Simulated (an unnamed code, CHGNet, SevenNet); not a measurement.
Lattice parameter c of SiS2 (I-42d, No. 122, 6 atoms in the cell; start COD 1528804; the formula has other measured phases) at several levels of theory

No measured value is used here.

```tsv
level (code)	value (Å)
CHGNet 0.3.0	8.854
CHGNet-r²SCAN	8.874
SevenNet-l3i5	8.676
PBE-D3(BJ) (unnamed code)	___
r²SCAN+rVV10 (unnamed code)	8.728
```

**Question.** Some entries are withheld; supply them.

**Answer.** 
- PBE-D3(BJ) (unnamed code), value (Å): 8.762

CHGNet 0.3.0, CHGNet-r²SCAN, SevenNet-l3i5, PBE-D3(BJ): the relaxation could not lower the start's symmetry, so the cell can be a saddle point above a distorted one. Cutoffs differ between the levels. The unnamed code's density-functional and Hartree–Fock values are scalar-relativistic unless marked +SOC, with PAW data made under PBE.

Machine-learned potentials (CHGNet 0.3.0, CHGNet-r²SCAN, SevenNet-l3i5) are trained on DFT data: a solid inside that data is no test of them.
